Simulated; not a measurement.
The complex Ir vacancy + Rh on the Ir site in fcc Ir (the Ir site; Ir 2.74 Å away) and its isolated parts, neutral cells.

These are PBE, PAW (plane waves to 420 eV) values and carry that method's errors. Cell and caveats: 32-site cell; 6×6×6 shifted k-points; no spin–orbit coupling; energies good to tenths of an eV; the relaxation kept the symmetry of the starting site.

| defect | charge | E_f, elements as references (eV) |
|---|---|---|
| Ir vacancy | 0 | 1.58 |
| Rh on the Ir site | 0 | -0.10 |
| Ir vacancy + Rh on the Ir site | 0 | 1.55 |

Binding energy, the parts less the complex: 1.58 + -0.10 − (1.55) = -0.07 eV, within the error of this cell, so no clear binding.
